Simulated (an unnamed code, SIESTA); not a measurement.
A SIESTA input for a self-consistent single point of RbCrSe2 (R3m, 4 atoms in the cell) (DFT, LDA PW92, numerical atomic orbitals DZP, PseudoDojo LDA standard norm-conserving potentials (rewritten from UPF to PSML)):

```
# files in the folder: Rb.psml Cr.psml Se.psml (PseudoDojo LDA standard)
SystemName  RbCrSe2
SystemLabel siesta

NumberOfAtoms                4
NumberOfSpecies              3
%block ChemicalSpeciesLabel
  1 37 Rb
  2 24 Cr
  3 34 Se
%endblock ChemicalSpeciesLabel
LatticeConstant              1.0 Bohr
%block LatticeVectors
     3.642125852    2.102781407   14.634611696
    -3.642125852    2.102781407   14.634611696
     0.000000000   -4.205564703   14.634611696
%endblock LatticeVectors
AtomicCoordinatesFormat      ScaledCartesian
%block AtomicCoordinatesAndAtomicSpecies
    -0.000000000   -0.000000314    7.284524318  1
    -0.000000000   -0.000001885   43.804919748  2
     0.000000000   -0.000000734   17.060722988  3
     0.000000000   -0.000001148   26.669077298  3
%endblock AtomicCoordinatesAndAtomicSpecies

XC.functional                LDA
XC.authors                   PW92
PAO.BasisSize                DZP
PAO.EnergyShift              0.01 Ry
MeshCutoff                   350 Ry
%block kgrid.MonkhorstPack
    4   0   0  0.0
    0   4   0  0.0
    0   0   4  0.0
%endblock kgrid.MonkhorstPack
OccupationFunction           FD
ElectronicTemperature        0.01 eV
Spin                         polarized
%block DM.InitSpin
  1 +0.00
  2 +3.00
  3 +0.00
  4 +0.00
%endblock DM.InitSpin

MaxSCFIterations             150
SCF.Mixer.Method             Pulay
SCF.Mixer.Weight             0.1
SCF.Mixer.History            6
SCF.DM.Tolerance             1.0E-05
Diag.ParallelOverK           true
WriteForces                  true
Charge.Mulliken              end
```

Problem. Translate this input to the unnamed code.

Solution. One input that does it (others would too):

Unnamed-code input:
```yaml
crystal:
  lattice:
    - [1.927330, 1.112744, 7.744303]
    - [-1.927330, 1.112744, 7.744303]
    - [0.000000, -2.225489, 7.744303]
  atoms:
    - { symbol: Rb, position: [0.165920, 0.165920, 0.165920] }
    - { symbol: Cr, position: [0.997747, 0.997747, 0.997747], spin: 3.0 }
    - { symbol: Se, position: [0.388593, 0.388593, 0.388593] }
    - { symbol: Se, position: [0.607443, 0.607443, 0.607443] }
kpoints:
  mp_grid: { grid: [4, 4, 4] }
hamiltonian:
  xc: lda
  pseudopotentials: { paw: { folder: ./paw }, kind: paw }
magnetization:
  spin_polarized: true
scf:
  occupations: { method: fermi_dirac, width: 0.01 }
output:
  forces: true
  eigenvalues: true
  stress: true
```

Basis, cutoffs, solver keys and any potentials are the target program's own. This input uses DFT, LDA (PW92), plane waves, PAW files made with PBE. LDA parametrisations can differ slightly between programs.

The starting cell comes from a database of computed structures (which also holds hypothetical and non-ambient phases and stackings), without a prior relaxation at this level.
